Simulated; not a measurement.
The first run of each system starts from parallel moments on all its atoms from V to Ni; any other order comes from its own run or couplings.

# MnPd: ordering temperature by several functionals

Here is the system:

```yaml
crystal:
  lattice:
    - [3.00107, 0.00000, 0.00000]
    - [0.00000, 3.00107, 0.00000]
    - [0.00000, 0.00000, 3.34348]
  atoms:
    - { symbol: Mn, position: [0.00000, 0.00000, 0.00000] }
    - { symbol: Pd, position: [0.50000, 0.50000, 0.50000] }
```

All levels run on one cell, taken as given; the pressures of the states tabled below differ: LDA -15, PBE -1, PBEsol -9 GPa. PBE's small value is an average of -4 GPa in the plane and +4 GPa along c (positive: compressed), so for this antiferromagnetic order the cell is too wide and too short. The temperatures hold for this unrelaxed shape, and part of their difference from measurement may come from it.

All runs by the program (plane waves, PAW, no spin-orbit coupling). Each level starts from the same collinear signs and may move once to an order that its couplings favour. T is the Tyablikov value of a classical Heisenberg model on couplings at constrained moments; it is listed only where the order reached is stable and of the measured type (ferro-, ferri- or compensated antiferromagnetic; the pattern itself was not checked), and not for crystals whose measured order is non-collinear or of long period. Such a table is shown only for crystals where two levels or more reach the measured type.

| level; files and cutoff | largest site moment (μB, in a sphere of 0.41 times the shortest bond) | state reached | T (K) | rough cost of the first couplings against PBE (one kind of shared host) |
|---|---|---|---|---|
| LDA; default PAW set, 420 eV | 3.80 | antiferromagnetic (compensated), doubled cell, metal | 620 | within a factor of 2 |
| PBE; default PAW set, 420 eV | 3.90 | antiferromagnetic (compensated), doubled cell, metal | 630 | 1 |
| PBEsol; default PAW set, 420 eV | 3.89 | antiferromagnetic (compensated), doubled cell, metal | 650 | within a factor of 2 |

Task: How do these compare with the measured Néel temperature?

Result: Measured: 810 K (measured; V. Baltz, A. Manchon, M. Tsoi et al., Reviews of Modern Physics (2018), arXiv:1606.04284). LDA gives 0.77 times that; PBE gives 0.78 times that; PBEsol gives 0.80 times that. Classical moments lower the value against quantum spins, most for small spins.

The program is a first-principles code.
